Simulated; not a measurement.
A structure of (Ga,Y)N alloy cell Ga3YN4 (wurtzite start) off equilibrium:

```yaml
crystal:
  lattice:
    - [6.94612, 0.00000, 0.00000]
    - [0.00000, 5.78321, 0.00000]
    - [0.00000, 0.00000, 5.22629]
  atoms:
    - { symbol: Y, position: [0.00000, 0.31266, 0.98034] }
    - { symbol: Ga, position: [0.50000, 0.33017, 0.99485] }
    - { symbol: Ga, position: [0.27223, 0.83587, 0.99538] }
    - { symbol: Ga, position: [0.72777, 0.83587, 0.99538] }
    - { symbol: Ga, position: [0.27223, 0.16413, 0.49538] }
    - { symbol: Ga, position: [0.72777, 0.16413, 0.49538] }
    - { symbol: Ga, position: [0.50000, 0.66983, 0.49484] }
    - { symbol: Y, position: [0.00000, 0.68734, 0.48034] }
    - { symbol: N, position: [0.00000, 0.29523, 0.42741] }
    - { symbol: N, position: [0.50000, 0.34296, 0.37242] }
    - { symbol: N, position: [0.28059, 0.84599, 0.36912] }
    - { symbol: N, position: [0.71941, 0.84599, 0.36912] }
    - { symbol: N, position: [0.28059, 0.15401, 0.86912] }
    - { symbol: N, position: [0.71941, 0.15401, 0.86912] }
    - { symbol: N, position: [0.50000, 0.65704, 0.87243] }
    - { symbol: N, position: [0.00000, 0.70477, 0.92740] }
```

Calculation: PBE (plane waves to 420 eV, PAW). Spin–orbit coupling is left out. Its k-point mesh 3×4×4, Fermi–Dirac width 0.01 eV.

Problem. What forces act on the atoms (eV/Å, in the order given), and what is the pressure?

Solution. 
| atom | Fx | Fy | Fz |
|---|---|---|---|
| Y1 | 0.000 | -0.249 | -0.106 |
| Ga2 | 0.000 | -0.099 | -0.150 |
| Ga3 | -0.219 | 0.181 | 0.147 |
| Ga4 | 0.219 | 0.181 | 0.147 |
| Ga5 | -0.219 | -0.181 | 0.147 |
| Ga6 | 0.219 | -0.181 | 0.147 |
| Ga7 | 0.000 | 0.099 | -0.150 |
| Y8 | 0.000 | 0.249 | -0.106 |
| N9 | 0.000 | 0.281 | -0.073 |
| N10 | 0.000 | 0.186 | -0.034 |
| N11 | 0.009 | -0.010 | 0.034 |
| N12 | -0.009 | -0.010 | 0.034 |
| N13 | 0.009 | 0.010 | 0.034 |
| N14 | -0.009 | 0.010 | 0.034 |
| N15 | 0.000 | -0.186 | -0.034 |
| N16 | 0.000 | -0.281 | -0.073 |

Pressure: 0.25 GPa.
